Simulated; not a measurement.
## BeS under a change: uniaxial strain ε_zz = −1.00 %

Start from BeS in the zinc blende structure (space group F-43m, No. 216; a = 4.8761 Å). Axes: x, y, z lie along the cube axes.

It is then changed as follows: uniaxial strain ε_zz = −1.00 %, all other strain components held at zero, atoms relaxed at fixed cell.

Computed with PBE (plane waves to 420 eV, PAW, scalar-relativistic without spin-orbit coupling). Settings: 12×12×12 k-points, 0.05 eV Fermi–Dirac smearing.

The shortest interatomic distance falls by 0.007 Å to 2.104 Å and the energy goes up by 0.7 meV/atom. The pressure (mean of the normal stresses, compression positive) goes from zero to 0.95 GPa and the band gap falls by 0.11 eV, from 3.15 eV to 3.04 eV. The gap character comes out as indirect, Γ → M and the electron mass becomes 0.82 mₑ along k, 0.29 mₑ across (at X) (base: 0.84 mₑ along k, 0.29 mₑ across (at X)). The hole mass is 0.34 mₑ along z, 0.56 mₑ across (at Γ) and the valence-band top at Γ (three highest levels, from the VBM) goes from 0.00, 0.00, 0.00 eV to 0.00, -0.05, -0.05 eV. The stress (xx, yy, zz, yz, xz, xy; compression positive) is (0.63, 0.63, 1.59, 0.00, 0.00, 0.00) GPa.

Final structure:

```
BeS
1.0
    0.00000     2.43806     2.41368
    2.43806     0.00000     2.41368
    2.43806     2.43806     0.00000
Be S
1 1
Direct
  0.00000   0.00000   0.00000
  0.25000   0.25000   0.25000
```

Cost of the whole job for the changed cell (relaxation, final SCF and bands): about 7 core-seconds (a rough figure).

Effective masses come from finite differences of ±0.01 Å⁻¹. Along k means along the line from Γ to the band edge. Whether these cells are dynamically stable was not tested. k-point labels follow each cell's own Brillouin zone.

The program is a code for electronic structure.
